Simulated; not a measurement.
Antifluorite Be₂C was calculated with r²SCANh (PAW).

Numerical settings: plane-wave cutoff 520 eV, 10×10×10 k mesh, Fermi–Dirac smearing 0.01 eV, scalar-relativistic PAW data made under PBE.

The cell is scaled about its equilibrium volume:

```csv
V (Å³/atom),P (GPa),direct gap at Γ (eV),smallest gap on the k mesh (eV)
6.357,11.78,5.356,2.073
6.524,5.57,5.300,2.057
6.707,-0.48,5.240,2.039
6.858,-4.96,5.191,2.024
7.026,-9.40,5.138,2.008
```

The fundamental gap (2.04 eV at the equilibrium volume, on the SCF mesh) lies elsewhere than Γ–Γ.

The program is an electronic-structure code.
